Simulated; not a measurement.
Starting structure for a constructed model of the (0001) surface of hcp Co, ferromagnetic, from a spin-polarised start, a pseudomorphic layer of Ni in the other hollow (bottom of the slab: a bare face, its two planes held).

```xyz
7
Lattice="2.4929 0.0000 0.0000 -1.2465 2.1589 0.0000 0.0000 0.0000 28.5000" Properties=species:S:1:pos:R:3 pbc="T T T"
Co     1.2465     0.7196     8.1146
Co     0.0000     1.4393    10.1309
Co     1.2465     0.7196    12.1472
Co     0.0000     1.4393    14.1635
Co     1.2465     0.7196    16.1798
Co     0.0000     1.4393    18.1961
Ni     0.0000     0.0000    20.3854
```

The numbers are results of PBE (plane waves to 420 eV, PAW), not measurements.

Model: 7-atom slab, 12.3 Å thick at the start with caps and adatoms (thin: gaps and levels are the slab's own), 17x17x1 mesh, Fermi-Dirac 0.1 eV, dipole correction, 2 atoms held, the rest relaxed; held to the start's symmetry, so lower structures may exist; spin-polarised, no spin-orbit, no U. Held atoms (counted from 1): 1, 2.

Task: Which atoms move most when this structure relaxes, how far, and what energy is gained?

Result: the energy falls by 0.082 eV. In PBE it lies 0.02 eV a 1x1 cell over the lowest computed structure of the same composition (a pseudomorphic layer of Ni in the host's stacking). Moves over a fifth of the largest (Å, atoms counted from 1):

| atom | Δx | Δy | Δz |
|---|---|---|---|
| Ni7 | 0.00 | 0.00 | -0.17 |

Path of the relaxation:

```
step  E − E_final (eV)  largest force component (eV/Å)
----  ----------------  ------------------------------
1                0.082                           0.773
2                0.018                           0.405
3                0.001                           0.099
4                0.000                           0.005
5                0.000                           0.006
```
